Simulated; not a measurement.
Surface energy of the (101) surface of tetragonal MoSi2 in its 1x1 cell (cut with top plane Si, bottom plane Si), outermost plane spacing 1.00 Å in the ideal cut, worked from total energies, which count from the potentials' own zero.

The numbers are results of LDA, at the PBE geometry (plane waves to 420 eV, PAW), not measurements.

Model: 12-atom slab, Mo4Si8, 10.9 Å thick at the start, 12x9x1 mesh, Fermi-Dirac 0.1 eV, dipole correction, single point; on the structure that PBE left under its start's symmetry; no spin, no spin-orbit, no U.

```tsv
quantity	value
slab, Mo4Si8	-24243.1931 eV
bulk cell, MoSi2, on the slab's in-plane mesh	-6061.8819 eV
area of one face	13.680 Å²
```

### Question
What surface energy follows, as the mean over the slab's two faces?

### Answer
the slab holds N = 4 bulk cells, so E(slab) − N·E(bulk) = 4.335 eV. Divided by 2A = 27.36 Å² this is 158.4 meV/Å², and with 1 eV/Å² = 16.02 J/m², γ = 2.54 J/m².
